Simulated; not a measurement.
Candidates (primitive cells; geometry: relaxed with this functional, without spin-orbit coupling):
A. YPb₃ (Pm-3m), a = 4.8050 Å, b = 4.8050 Å, c = 4.8050 Å, α = 90.00°, β = 90.00°, γ = 90.00°
B. ZrH2 (I4/mmm), a = b = c = 3.294 Å, α = β = 115.35°, γ = 98.26°
C. W (Im-3m), a = b = c = 2.7322 Å, α = β = γ = 109.47°
D. Os (P6_3/mmc), a = b = 2.730 Å, c = 4.306 Å, α = β = 90.00°, γ = 120.00°

Q: Rank these by electron-phonon coupling λ (highest first), as PBEsol, DFPT electron-phonon coupling, linearised Boltzmann equation run with an electronic-structure code gives it.

A: A (0.96), D (0.41), C (0.30), B (0.182)

Metals; harmonic phonons. Halving the electron mesh moves these values by up to 6 %; q meshes are mostly untested. Some of the runs warned that the eigensolver left states short of its tolerance. Spin-orbit coupling is left out.

Formula and space group known from diffraction (Crystallography Open Database), not checked to be the room-temperature form: YPb3 (Pm-3m), ZrH2 (I4/mmm). The missing spin-orbit coupling matters most for Os (P6_3/mmc), W (Im-3m), YPb3 (Pm-3m).
